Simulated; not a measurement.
For Hf₅Si₃ (P6₃/mcm, No. 193, 16 atoms in the cell; start mp-15965), PBEsol (plane waves, PAW) gives:

- lattice constant a: 7.818 Å
- lattice parameter c: 5.441 Å
- formation enthalpy: -0.806 eV/atom

Problem. What does r²SCAN-D4 (PAW) give for the same quantities?

Solution. 
- lattice constant a: 7.850 Å (goes up by 0.4 %)
- lattice parameter c: 5.469 Å (goes up by 0.5 %)
- formation enthalpy: -0.796 eV/atom (moves by +0.010 eV/atom)

Changes are worked out from the printed values.

Unless a cell is named, each level is at its own relaxed cell (PBEsol 18.00, r²SCAN-D4 18.24 Å³/atom).

Levels without +SOC leave out spin–orbit coupling, which shifts energies and cells of such heavy elements.

Caveats: the relaxation could not lower the start's symmetry, so the cell can be a saddle point above a distorted one (PBEsol, r²SCAN-D4). The program's density-functional and Hartree–Fock values are scalar-relativistic unless marked +SOC, with PAW data made under PBE.

A start named mp-… is a Materials Project structure, which need not be a measured phase.
